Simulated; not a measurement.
Consider ZnInGaO₄ (space group R3m, No. 160; a = 3.315 Å, c = 25.754 Å (hexagonal axes)).

Modification: Hg takes the place of Zn on all its sites, then cell and atoms are relaxed.

Levels (PAW, earlier PAW set): PBEsol (420 eV, no SOC); r2SCAN (500 eV, no SOC).

The geometry is relaxed with PBEsol.

- PBEsol band gap = zero
- PBEsol pressure = 0.0 GPa

With r2SCAN at the same geometry, the band gap changes from zero to 0.31 eV; the pressure remains 0.0 GPa.

Single points use the geometry relaxed with PBEsol. Their cutoffs differ, which shifts pressures a little. Spin-orbit coupling, missing from the scalar runs, can matter with Hg. Whether these cells are dynamically stable was not tested. As relaxed here, InGaHgO4 is a hypothetical phase, not in the database extracts checked. All final runs are without spin polarisation. The zero or small gap of InGaHgO4 can change with the level of theory.
